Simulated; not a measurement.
Start of a relaxation of (AlP)7/(CuBr)7 zinc blende (110) superlattice on CuBr:

```xyz
28
Lattice="4.0467 0.0000 0.0000 0.0000 5.7225 0.0000 0.0000 0.0000 27.3623" Properties=species:S:1:pos:R:3 pbc="T T T"
Al     0.0000     0.0000     0.0000
P      2.0234     1.4306     0.0000
Al     2.0234     2.8613     1.8855
P      0.0000     4.2919     1.8855
Al     0.0000     0.0000     3.7711
P      2.0234     1.4306     3.7711
Al     2.0234     2.8613     5.6566
P      0.0000     4.2919     5.6566
Al     0.0000     0.0000     7.5422
P      2.0234     1.4306     7.5422
Al     2.0234     2.8613     9.4277
P      0.0000     4.2919     9.4277
Al     0.0000     0.0000    11.3132
P      2.0234     1.4306    11.3132
Cu     2.0234     2.8613    13.2677
Br     0.0000     4.2919    13.2677
Cu     0.0000     0.0000    15.2910
Br     2.0234     1.4306    15.2910
Cu     2.0234     2.8613    17.3144
Br     0.0000     4.2919    17.3144
Cu     0.0000     0.0000    19.3378
Br     2.0234     1.4306    19.3378
Cu     2.0234     2.8613    21.3611
Br     0.0000     4.2919    21.3611
Cu     0.0000     0.0000    23.3845
Br     2.0234     1.4306    23.3845
Cu     2.0234     2.8613    25.4079
Br     0.0000     4.2919    25.4079
```

Computed with PBE (plane waves to 420 eV, PAW). Spin–orbit coupling is left out. Its k-point mesh 6×4×1, Fermi–Dirac width 0.01 eV.

Held fixed: cell quantities a, b, angles; free forces relaxed under 0.02 eV/Å.

### Question
What does it relax into, and how much energy is released?

### Answer
The energy falls by 0.882 eV, and the end has space group Pmm2, which the start had and the run cannot lower.

```xyz
28
Lattice="4.0467 0.0000 0.0000 0.0000 5.7225 0.0000 0.0000 0.0000 27.5889" Properties=species:S:1:pos:R:3 pbc="T T T"
Al     0.0000     0.0217     0.1270
P      2.0234     1.2933    -0.0161
Al     2.0234     2.7362     1.8785
P      0.0000     4.1213     1.8784
Al     0.0000    -0.1174     3.7952
P      2.0234     1.2760     3.7974
Al     2.0234     2.7384     5.7035
P      0.0000     4.1330     5.7035
Al     0.0000    -0.1174     7.6117
P      2.0234     1.2760     7.6095
Al     2.0234     2.7362     9.5284
P      0.0000     4.1213     9.5285
Al     0.0000     0.0217    11.2799
P      2.0234     1.2933    11.4230
Cu     2.0234     2.6036    13.1853
Br     0.0000     4.3701    13.4359
Cu     0.0000     0.1903    15.3820
Br     2.0234     1.6171    15.4879
Cu     2.0234     3.0821    17.4946
Br     0.0000     4.5023    17.4594
Cu     0.0000     0.1917    19.4979
Br     2.0234     1.6300    19.4979
Cu     2.0234     3.0821    21.5013
Br     0.0000     4.5023    21.5364
Cu     0.0000     0.1903    23.6138
Br     2.0234     1.6171    23.5079
Cu     2.0234     2.6036    25.8105
Br     0.0000     4.3701    25.5600
```
